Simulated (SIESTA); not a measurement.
Worked example: relaxation of cell and atoms of Se (P3_121, 3 atoms in the cell) in SIESTA.

Computed with LDA PW92, numerical atomic orbitals TZP, PseudoDojo LDA standard norm-conserving potentials (rewritten from UPF to PSML) in SIESTA.

The change in words: atoms on their sites; MeshCutoff: 350 Ry → 700 Ry; MD.TypeOfRun: default → Broyden; MD.Steps: default → 40; MD.MaxForceTol: default → 0.02 eV/Ang; MD.VariableCell: default → true; MD.MaxStressTol: default → 0.05 GPa. Reference geometry (one atom moved off its site, which lowers the symmetry to C2):
```
Se
1.0
    2.19156    -3.79589     0.00000
    2.19156     3.79589     0.00000
    0.00000     0.00000     4.96485
Se
3
Cartesian
  0.49310   0.85407   3.30990
  3.44691   0.00000   0.00000
  0.49310  -0.85407   1.65495
```

Reference input (self-consistent single point, DFT, LDA PW92, numerical atomic orbitals TZP, PseudoDojo LDA standard norm-conserving potentials (rewritten from UPF to PSML)): XC.functional = LDA; XC.authors = PW92; potentials = PseudoDojo LDA standard; PAO.BasisSize = TZP; PAO.EnergyShift = 0.01 Ry; MeshCutoff = 350 Ry; kgrid.MonkhorstPack = 3 3 2; OccupationFunction = FD; ElectronicTemperature = 10 meV; MaxSCFIterations = 150; SCF.Mixer.Method = Broyden; SCF.Mixer.Weight = 0.25. This run's input differs from it in these lines:

```diff
@@ -17,5 +17,5 @@
 %block AtomicCoordinatesAndAtomicSpecies
-     0.493099875    0.854074125    3.309901655  1
-     3.446908386   -0.000000000    0.000000000  1
-     0.493099875   -0.854074125    1.654948345  1
+     0.493099875    0.854074125    3.309900017  1
+     3.396910250   -0.000000000    0.000000000  1
+     0.493099875   -0.854074125    1.654949983  1
 %endblock AtomicCoordinatesAndAtomicSpecies
@@ -26,3 +26,3 @@
 PAO.EnergyShift              0.01 Ry
-MeshCutoff                   350 Ry
+MeshCutoff                   700 Ry
 %block kgrid.MonkhorstPack
@@ -41,2 +41,7 @@
 Diag.ParallelOverK           true
+MD.TypeOfRun                 Broyden
+MD.Steps                     40
+MD.MaxForceTol               0.02 eV/Ang
+MD.VariableCell              true
+MD.MaxStressTol              0.05 GPa
 WriteForces                  true
```

Output (repeated stretches shortened; of the geometry steps, only parts of the first and the last are shown):

```
        iscf     Eharris(eV)        E_KS(eV)     FreeEng(eV)     dDmax    Ef(eV) dHmax(eV)
   scf:    1    -9887.182585    -9886.848193    -9886.848193  0.754570 -3.116209  2.616804
   scf:    2    -9887.398928    -9887.139480    -9887.139480  0.048743 -3.698328  1.631058
   scf:    3    -9887.375279    -9887.287838    -9887.287838  0.063584 -3.830639  0.161989
   scf:    4    -9887.292369    -9887.290300    -9887.290300  0.007902 -3.955756  0.016585
   scf:    5    -9887.290410    -9887.290361    -9887.290361  0.001178 -3.963170  0.010071
   [... 3 lines left out ...]
   scf:    9    -9887.290378    -9887.290378    -9887.290378  0.000038 -3.963755  0.000394
   scf:   10    -9887.290378    -9887.290378    -9887.290378  0.000015 -3.963826  0.000324
   scf:   11    -9887.290378    -9887.290378    -9887.290378  0.000010 -3.963888  0.000253
   scf:   12    -9887.290378    -9887.290378    -9887.290378  0.000008 -3.963938  0.000198
SCF Convergence by DM+H criterion
max |DM_out - DM_in|         :     0.0000079015
max |H_out - H_in|      (eV) :     0.0001980756
SCF cycle converged after 12 iterations

Using DM_out to compute the final energy and forces

siesta: E_KS(eV) =            -9887.2904

siesta: E_KS - E_eggbox =     -9887.2904

siesta: Atomic forces (eV/Ang):
     1    1.008223    1.746070    0.000354
   [... lines left out ...]
siesta: Pressure (static):         33.33844310  kBar
siesta: Pressure (total):         33.33844310  kBar
No target stress found, assuming hydrostatic MD.TargetPressure.
Target stress (kBar)
outcell: Cell volume (Ang**3)        :     66.6720
        iscf     Eharris(eV)        E_KS(eV)     FreeEng(eV)     dDmax    Ef(eV) dHmax(eV)
siesta: Pressure (static):         -1.90524692  kBar
siesta: Pressure (total):         -1.90524692  kBar
outcell: Cell volume (Ang**3)        :     66.6720
siesta: FreeEng =     -9887.927711
   [... lines left out ...]
   1 16.012   1.510  -0.192   0.535   1.130   1.139   1.176  -0.275  -0.193
             -0.228   0.422   0.380   0.405   2.000   1.997   2.001   1.998

              2.000   0.042   0.044   0.037   0.043   0.042
   2 15.976   1.530  -0.183   0.518   1.238   1.088   1.015  -0.277  -0.232
             -0.264   0.416   0.457   0.461   2.000   1.998   2.001   1.996

              1.999   0.051   0.050   0.039   0.035   0.038
   3 16.012   1.510  -0.192   0.535   1.130   1.139   1.176  -0.275  -0.193
             -0.228   0.422   0.380   0.405   2.000   1.997   2.001   1.998

              2.000   0.042   0.044   0.037   0.043   0.042

mulliken: Qtot =       48.000

Mulliken Atomic Populations:
Atom #   charge [q] valence [e]  Species
     1    -0.011936   16.011936  Se
     2     0.023874   15.976126  Se
     3    -0.011938   16.011938  Se
 Total    -0.000000
```

The relaxation ended unconverged at its limit of 40 steps, with a largest force of 0.10 eV/Å against the 0.02 eV/Å asked for. Over the whole run the cell shrank from 82.6 to 66.7 Å³ and lost its trigonal symmetry, on a coarse 3 × 3 × 2 k-mesh. The last geometry, energy and charges are therefore not those of relaxed trigonal Se. 

The starting cell has typed, rounded lattice constants, without a prior relaxation at this level. Its lattice was rescaled by up to half a per cent. Values carry the incompleteness of an atom-centred basis.

Cost on one core of a shared machine: roughly 20 min.
